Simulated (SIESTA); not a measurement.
Band structure of Si2W (P1, 3 atoms in the cell).

```yaml
crystal:
  lattice:
    - [-1.60736, 1.60736, 3.90103]
    - [1.60736, -1.60736, 3.90103]
    - [1.60736, 1.60736, -3.90103]
  atoms:
    - { symbol: Si, position: [0.33363, 0.33916, 0.00222] }
    - { symbol: Si, position: [0.66594, 0.66311, 0.99620] }
    - { symbol: W, position: [0.00044, 0.99773, 0.00159] }
```

Method of the run: GGA PBE, numerical atomic orbitals DZP, PseudoDojo PBE standard norm-conserving potentials (rewritten from UPF to PSML) (SIESTA).

Settings: XC.functional = GGA; XC.authors = PBE; potentials = PseudoDojo PBE standard; PAO.BasisSize = DZP; PAO.EnergyShift = 0.01 Ry; MeshCutoff = 350 Ry; kgrid.MonkhorstPack = 7 7 9; OccupationFunction = FD; ElectronicTemperature = 1160.45 K; MaxSCFIterations = 150; SCF.Mixer.Method = Broyden; SCF.Mixer.Weight = 0.25; SCF.Mixer.History = 8; SCF.DM.Tolerance = 1.0E-04.

The starting cell comes from a database of computed structures (which also holds hypothetical and non-ambient phases and stackings), without a prior relaxation at this level. Its atoms were displaced at random from the sites of space group no. 139. Spin-orbit coupling is off. Spin polarisation is off. Values carry the incompleteness of an atom-centred basis.

Levels in eV from the Fermi level, bands 8 to 13:
```json
[
 {"point": "Γ", "8": "-3.36", "9": "-2.89", "10": "-2.88", "11": "0.57", "12": "2.82", "13": "3.11"},
 {"point": "X", "8": "-5.42", "9": "-5.08", "10": "-3.27", "11": "-1.77", "12": "2.92", "13": "2.93"},
 {"point": "Y", "8": "-5.20", "9": "-4.03", "10": "-3.13", "11": "-2.35", "12": "2.07", "13": "2.15"},
 {"point": "S", "8": "-3.10", "9": "-2.74", "10": "-2.44", "11": "-0.37", "12": "1.84", "13": "2.59"},
 {"point": "Z", "8": "-2.65", "9": "-0.75", "10": "-0.75", "11": "-0.51", "12": "-0.51", "13": "0.77"},
 {"point": "S1", "8": "-3.10", "9": "-2.74", "10": "-2.44", "11": "-0.37", "12": "1.84", "13": "2.59"},
 {"point": "N", "8": "-4.87", "9": "-2.84", "10": "-2.82", "11": "-0.49", "12": "2.67", "13": "2.80"},
 {"point": "P", "8": "-6.59", "9": "-3.04", "10": "-2.44", "11": "-2.44", "12": "0.21", "13": "2.93"},
 {"point": "Y1", "8": "-5.20", "9": "-4.03", "10": "-3.13", "11": "-2.35", "12": "2.07", "13": "2.15"}
]
```

Bands cross the Fermi level along this path, so the cell is metallic at this level.

Higher empty bands are left out: an atom-centred basis made for the valence describes them poorly.
